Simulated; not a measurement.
PBE against PBEsol: PbO2, uniaxial strain ε_zz = +1.53 %

Base system: PbO2 in the rutile structure (space group P4_2/mnm, No. 136; a = 5.082 Å, c = 3.444 Å). Axes: x, y, z lie along a, b, c of the conventional cell.

(Cell as relaxed with PBE.)

Levels (PAW): PBE (420 eV, no spin-orbit coupling); PBEsol (420 eV, spin-orbit coupling left out).

Each level relaxes its own structure.

```tsv
base	PBE	PBEsol
volume per atom	14.82 Å³	14.20 Å³
lattice parameter a	5.082 Å	4.998 Å
band gap	zero	zero
```

It is then changed as follows: the cell is stretched by 1.53 % along z with no lateral relaxation, atoms relaxed at fixed cell.

```tsv
quantity	PBE	PBEsol
band gap	zero	zero
pressure (mean of the normal stresses, compression positive)	-2.1 GPa	-2.4 GPa
shortest interatomic distance	2.215 Å	2.178 Å
```

PBE's pressure lies 0.3 GPa above PBEsol's; PBE's shortest interatomic distance lies 0.0377 Å above PBEsol's (1.7 %); the two agree on the band gap. Neither level is exact; PBEsol is the comparison here, not a measurement.

Spin-orbit coupling, missing from the scalar runs, can matter with Pb. Whether these cells are dynamically stable was not tested. All final runs are without spin polarisation. Gaps under 0.05 eV, about the width of the smearing, are given as zero. A zero or small gap of PbO2 can be the functional's error rather than a property of the material.
